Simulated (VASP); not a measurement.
**AlB2: energy against strain**

AlB2 (AlB2 type, P6/mmm, 8.590 Å³/atom and stress up to 0.21 GPa in the relaxed cell, c along z) under a strain ε along c (axis z), the other axes held. PBE in VASP (plane waves, PAW), 600 eV, 18×18×14 Γ-centred mesh, Methfessel-Paxton smearing 0.10 eV; ions are relaxed, or left where forces stay under 0.02 eV/Å, within the symmetry of each cell.

Here s stands for strain and y for E less E0.

```csv
strain (%),E less E0 (meV/atom)
-1.50,1.98
-1.00,0.86
-0.50,0.21
0.00,0.00
0.50,0.24
1.00,1.08
1.50,2.39
3.00,?
```

Problem. Fit y against s with a parabola, and predict the withheld value at s = 3.00.

Solution. Least squares gives y = -0.010 + 0.1214·s + 0.9762·s². Residuals (row less fit): -0.024, 0.015, 0.037, 0.010, -0.055, -0.008, 0.021; standard error 0.038 (degrees of freedom: 4). Twice the quadratic coefficient over the volume, 2 × 0.9762 meV × 10⁴ × 0.1602 / 8.590 Å³, is the elastic constant C33 = about 360 GPa. At the withheld row, y = -0.010 + 0.1214 × 3.0 + 0.9762 × 3.0² = 9.140 meV/atom. The calculation gives 8.84 meV/atom, 0.300 meV/atom below the prediction (3.4 % of the range of y in the table). The row lies outside the fitted rows, so this is an extrapolation. From the scatter of the fitted rows alone, a prediction at this place has a standard error of 0.145 meV/atom, so the miss is 2.1 times that.

A polynomial of degree 3 through the 12 other runs of the series gives 8.78 there, so most of the miss is curvature that the fit leaves out. In a metal these values are sensitive to mesh and smearing; energies are taken to zero smearing, stresses follow the free energy. For AlB2: the electron count is odd and the run is not spin-polarised, which forces a metal. Rows are the converged runs of the series near zero and its far end, less any whose ions stayed unrelaxed beside relaxed ones; series whose fitted rows scatter by over a few per cent of the range, as at a crossing or softening among them, aren't shown in this form. Most that stay on the fit to the last digits aren't either.
